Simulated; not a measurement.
```yaml
crystal:
  lattice:
    - [4.67508, -0.00105, -0.24012]
    - [0.00091, 4.68121, -0.01002]
    - [-1.37263, 1.89012, 26.93564]
  atoms:
    - { symbol: Cd, position: [0.97451, 0.61402, 0.22881] }
    - { symbol: Cd, position: [0.47410, 0.16527, 0.10395] }
    - { symbol: Cd, position: [0.02216, 0.51064, 0.46964] }
    - { symbol: Cd, position: [0.59728, 0.06690, 0.35203] }
    - { symbol: Te, position: [0.98729, 0.13705, 0.17048] }
    - { symbol: Te, position: [0.28275, 0.68320, 0.05285] }
    - { symbol: Te, position: [0.12304, 0.03463, 0.41771] }
    - { symbol: Te, position: [0.51963, 0.58938, 0.29374] }
    - { symbol: Ti, position: [0.21255, 0.95557, 0.62886] }
    - { symbol: Ti, position: [0.59477, 0.38575, 0.57593] }
    - { symbol: O, position: [0.47490, 0.63087, 0.62204] }
    - { symbol: O, position: [0.70412, 0.54058, 0.52017] }
    - { symbol: O, position: [0.30377, 0.12557, 0.56759] }
    - { symbol: O, position: [0.87273, 0.21986, 0.62301] }
    - { symbol: Ti, position: [0.23698, 0.87823, 0.73869] }
    - { symbol: Ti, position: [0.73368, 0.42561, 0.68530] }
    - { symbol: O, position: [0.54942, 0.58764, 0.73382] }
    - { symbol: O, position: [0.02062, 0.71578, 0.67860] }
    - { symbol: O, position: [0.41285, 0.11281, 0.67911] }
    - { symbol: O, position: [0.94302, 0.19252, 0.73378] }
    - { symbol: Ti, position: [0.32148, 0.85275, 0.84712] }
    - { symbol: Ti, position: [0.77866, 0.36205, 0.79770] }
    - { symbol: O, position: [0.60686, 0.54343, 0.84385] }
    - { symbol: O, position: [0.08055, 0.67097, 0.78975] }
    - { symbol: O, position: [0.47051, 0.06029, 0.78970] }
    - { symbol: O, position: [0.00828, 0.14531, 0.84529] }
    - { symbol: Ti, position: [0.37366, 0.77105, 0.95303] }
    - { symbol: Ti, position: [0.86090, 0.30323, 0.91331] }
    - { symbol: O, position: [0.66850, 0.50657, 0.95526] }
    - { symbol: O, position: [0.14570, 0.62202, 0.90049] }
    - { symbol: O, position: [0.54363, 0.00947, 0.90155] }
    - { symbol: O, position: [0.10109, 0.09434, 0.95482] }
```

The first 8 atoms are the substrate (CdTe-zb), the rest the film (TiO2-rut).

Methods: PBE (plane waves to 420 eV, PAW); HSE06 (plane waves to 420 eV, PAW). Geometries and values that name no level are of the first. Spin–orbit coupling is left out. Its k-point mesh 5×5×1, Fermi–Dirac width 0.05 eV. HSE06 ran on meshes of its own (5×5×5, 4×4×5); its edges and gaps are taken over the mesh and over extra points off it, mostly where PBE has its edges.

**Question.** Describe the bonding at the interfaces and give the band alignment.

**Answer.** A periodic stack without vacuum, rutile TiO2 (0 0 1) on zinc-blende CdTe (0 0 1) (film strained to the substrate, started from cuts of the bulks and a machine-learned relaxation; slabs Cd4Te4 and Ti8O16, both on their bulk formulas): substrate slab Cd4Te4, film Ti8O16, surface cells [[1, 0], [1, 1]] and [[0, 1], [-1, 0]], film strained by +0.8 and +0.8 %, outermost planes Te/Cd and OTi/OTi as cut, which need not be the usual terminations.
```
Item                                                                                                                                                           Result
-----------------------------------------------------------------------------------------------------------------------------  --------------------------------------
interface area                                                                                                                                                21.9 Å²
period                                                                                                                                                        26.83 Å
heights between the nearest atoms of the two slabs at the two interfaces                                                                              1.36 and 2.62 Å
Cd–Ti contacts across the interfaces within 1.22 times the sum of covalent radii                                                                       1, mean 3.68 Å
Cd–O contacts across the interfaces within 1.22 times the sum of covalent radii                                                                        1, mean 2.13 Å
Te–Ti contacts across the interfaces within 1.22 times the sum of covalent radii                                                                       1, mean 2.78 Å
PBE gap of the stack on the mesh, by band count                                                                                                               0.19 eV
two interfaces                                                                                                                 unlike, so that offsets are their mean
Fermi level over the substrate's valence edge (PBE)                                                                                                          +0.44 eV
valence offset, film less substrate (PBE, at the middle of a substrate layer that carries a field)                                                           -1.52 eV
conduction offset (PBE, at the middle of a substrate layer that carries a field)                                                                             -0.22 eV
valence offset, film less substrate (HSE06 edges on the PBE line-up, at the middle of a substrate layer that carries a field)                                -1.98 eV
conduction offset (HSE06 edges on the PBE line-up, at the middle of a substrate layer that carries a field)                                                  -0.06 eV
spin-polarised check at this geometry                                                                                                         falls back to no moment
slope of the mean potential energy in the substrate                                                                                                   -12.5 MV/cm × e
levels of the stack inside the substrate's PBE gap at the listed points (of the film's bands or of the interfaces)                                                  2
```
